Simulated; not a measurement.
Input and output of a self-consistent single point for RuAl (P1, 2 atoms in the cell) (unnamed code).

Method: PBE with spin-orbit coupling (plane waves, PAW; the unnamed code).

```xyz
2
Lattice="2.9900 0.0000 0.0000 0.0000 2.9900 0.0000 0.0000 0.0000 2.9900" Properties=species:S:1:pos:R:3 pbc="T T T"
Al     1.4876     1.4713     1.4788
Ru     0.0074     0.0237     0.0162
```

Reference input (self-consistent single point, DFT, PBE, plane waves, default PAW files): kpoints.mp_grid.grid = 7 7 7; hamiltonian.xc = pbe; hamiltonian.pseudopotentials = {kind: paw} (the program's default PAW files); scf.occupations.method = gaussian; scf.occupations.width = 0.05 eV. This run's input differs from it in these lines:

Unnamed-code input:
```diff
@@ -15,2 +15,5 @@
     kind: paw
+magnetization:
+  noncollinear: true
+  spin_orbit: true
 scf:
```

Log, with long lists cut:

```
SCF iter   1: F=—  HF=-6419.947733 eV  |F-HF|=—  |Δ(HF+E_count)|=         —  Δρ=1.13e-1  dr2=4.00e0  dr2_m=0.00e0 (ungated)  ethr=3.10e-3  |M|=0.00e0 ∫|m|=0.00e0 μB  |m|>n=0.0e0 m-floor=0.0e0 τ_xc=0.0e0  β_m=0.30  ⟨swp⟩=5.7  Hψ=29612  notcnv=0  defer=79
all-band conjugate gradients solve this SCF's bands
preconditioner: auto → none
   [... lines left out ...]
SCF iter   6: F=—  HF=-6419.032550 eV  |F-HF|=—  |Δ(HF+E_count)|=   7.70e-6  Δρ=1.74e-4  dr2=8.82e-6  dr2_m=0.00e0 (ungated)  ethr=5.79e-8  |M|=0.00e0 ∫|m|=0.00e0 μB  |m|>n=0.0e0 m-floor=0.0e0 τ_xc=0.0e0  β_m=0.66  ⟨swp⟩=2.0  Hψ=7548  notcnv=0  defer=612
SCF iter   7: F=-6419.032549 eV  HF=-6419.032549 eV  |F-HF|=6.49e-8  |Δ(HF+E_count)|=   6.80e-7  Δρ=2.03e-5  dr2=7.38e-8  dr2_m=0.00e0 (ungated)  ethr=5.26e-10  |M|=0.00e0 ∫|m|=0.00e0 μB  |m|>n=0.0e0 m-floor=0.0e0 τ_xc=0.0e0  ⟨swp⟩=8.2  Hψ=25921  notcnv=0
SCF 1 converged in 7 iterations: F = -6419.032549 eV  dr2 = 7.38e-8
Magnetization: |M| = 0.0000 μB,  M = (+0.0000, +0.0000, +0.0000) μB
Absolute magnetization: 0.0000 μB (∫|m|)
  site 0: m = (+0.0000, +0.0000, +0.0000) μB, |m| = 0.0000 μB  (R = 1.05 Å)
  site 1: m = (+0.0000, +0.0000, +0.0000) μB, |m| = 0.0000 μB  (R = 1.05 Å)
Free energy (F): -6419.032549 eV
Internal energy: -6419.029370 eV  (E = F + TS)
E sigma→0 (E₀):  -6419.030960 eV
Entropy (-TS):   -0.003179 eV (-1.590 meV/atom)
Fermi energy:    16.156857 eV
--- Forces (eV/Å), atoms counted from 1 ---
  atom   1  Al     0.11617802     0.37231106     0.25493474
  atom   2  Ru    -0.11617877    -0.37231155    -0.25493554
--- Stress (GPa, compression-positive) ---
        3.253358       0.113044       0.077444
        0.113045       3.074199       0.247957
        0.077444       0.247958       3.180168
  P = ⅓ Tr σ = 3.1692 GPa (31.692 kbar)
  The stress holds the Pulay correction. Without it, at fixed plane waves, as pw.x and ABINIT print it: P = 3.1006 GPa
```

The run converged in 7 iterations. Against the reference run the pressure moves little (3.14 to 3.17 GPa) and the largest force moves little (0.460 to 0.466 eV/Å).

The starting cell has typed, rounded lattice constants, without a prior relaxation at this level. Its atoms were displaced at random from the sites of space group no. 221. With a pressure of about 3 GPa the cell is away from its equilibrium volume at this level. The unnamed code's pressure includes its estimate of the finite-basis (Pulay) stress.
